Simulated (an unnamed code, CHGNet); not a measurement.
**PbI2 (R-3m, No. 166, 6 atoms in the primitive rhombohedral cell; a and c are those of the hexagonal cell, which holds three times as many; start mp-540789): properties by level of theory**

```json
[
 {"level (code)": "CHGNet-r²SCAN", "equilibrium lattice constant a (Å)": "4.597", "c axis length (Å)": "44.975"},
 {"level (code)": "LDA (unnamed code)", "equilibrium lattice constant a (Å)": "4.464", "c axis length (Å)": "40.942"},
 {"level (code)": "PBE (unnamed code)", "equilibrium lattice constant a (Å)": "4.675", "c axis length (Å)": "47.033"},
 {"level (code)": "r²SCAN (unnamed code)", "equilibrium lattice constant a (Å)": "4.626", "c axis length (Å)": "43.997"}
]
```

Caveats: the relaxation could not lower the start's symmetry, so the cell can be a saddle point above a distorted one. The unnamed code's density-functional and Hartree–Fock values are scalar-relativistic unless marked +SOC, with PAW data made under PBE.

Static lattice: no zero-point or thermal effects.

A start named mp-… is a Materials Project structure, which need not be a measured phase.

The unnamed code is a program for electronic structure.
